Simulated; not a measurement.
The parent structure is PbTiO₃ (space group P4mm, No. 99; a = 3.8604 Å, c = 4.2601 Å).

Now apply this change: a hydrostatic pressure of 30 GPa.

Levels (PAW): PBEsol (420 eV, no spin-orbit coupling); r2SCAN (500 eV, scalar-relativistic without spin-orbit coupling); HSE06 (420 eV, spin-orbit coupling left out).

One geometry, relaxed with PBEsol, under each level:

```json
[
 {"level": "PBEsol", "band gap": "1.32 eV", "lowest conduction level above the VBM at special points": "Z 1.32 eV; Γ 1.33 eV; X 1.40 eV; R 3.46 eV", "pressure": "30.00 GPa"},
 {"level": "r2SCAN", "band gap": "1.67 eV", "lowest conduction level above the VBM at special points": "Z 1.67 eV; Γ 1.67 eV; X 1.74 eV; R 3.75 eV", "pressure": "34.21 GPa"},
 {"level": "HSE06", "band gap": "2.45 eV", "lowest conduction level above the VBM at special points": "Z 2.45 eV; Γ 2.46 eV; X 2.53 eV", "pressure": "–"}
]
```

Single points use the geometry relaxed with PBEsol. Their cutoffs differ, which shifts pressures a little. HSE06 gaps are upper bounds (no full band path). Spin-orbit coupling, missing from the scalar runs, can matter with Pb. Load acts through the strain it causes; cell and atoms are relaxed under it. Stability against distortions was not tested. Competing high-pressure phases were not computed. All final runs are without spin polarisation.
